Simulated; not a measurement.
A computed series for CdSe: element substitutions

Take CdSe in the wurtzite structure (space group P6_3mc, No. 186; a = 4.302 Å, c = 7.021 Å) as the base.

Each row replaces one element on all its sites; cell and atoms are relaxed.

Calculations: plane-wave PAW DFT at the PBEsol level (unnamed code 420 eV), without spin polarisation or spin-orbit coupling.

```csv
change,shortest interatomic distance,band gap
base,2.633 Å,0.54 eV
Se → S,___,___
Se → Br,2.829 Å,zero
Cd → Sn,2.900 Å,0.31 eV
Cd → In,2.742 Å,zero
```

Q: Estimate the withheld entries from the base and from how S differs from Se.

A: 
- Se → S, shortest interatomic distance: 2.521 Å
- Se → S, band gap: 1.09 eV

Wurtzite CdS is a known phase. The Br, Sn and In cells are hypothetical: they were relaxed in the symmetry of their start and not tested for stability. The Sn cell left wurtzite's fourfold coordination, and each atom in it has five near neighbours.
